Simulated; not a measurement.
Take TaC in the rock salt structure (space group Fm-3m, No. 225) as the base.

```xyz
2
Lattice="0.0000 2.2312 2.2312 2.2312 0.0000 2.2312 2.2312 2.2312 0.0000" Properties=species:S:1:pos:R:3 pbc="T T T"
C      0.0000     0.0000     0.0000
Ta     2.2312     2.2312     2.2312
```

Cartesian axes are those of the cell as printed.

The values are results of r2SCAN (plane waves to 500 eV, PAW, scalar-relativistic without spin-orbit coupling), not measurements.

Base values:

```
Item                             Value
-----------------------------  -------
Pressure                       0.0 GPa
Shortest interatomic distance  2.231 Å
```

Perturbation: tensor shear ε_yz = −0.91 % (engineering shear γ = -0.0182), atoms relaxed at fixed cell.

### Question
How does this affect the energy relative to the base?

### Answer
The energy increases by 2.0 meV/atom.

### Question
What does the calculation give for the pressure after the change?

### Answer
The pressure (mean of the normal stresses, compression positive) stays 0.0 GPa.

### Question
Estimate the effect on the shortest interatomic distance.

### Answer
The shortest interatomic distance is still 2.231 Å.

Without a gap, meshes like the base's 18×18×18 leave anisotropic stresses uncertain by several tenths of a GPa, and small strain energies with them. The cells carry an imposed strain or load. Stability against distortions was not tested. All final runs are without spin polarisation. An odd electron count without spin: TaC.

The program is a code for electronic structure.
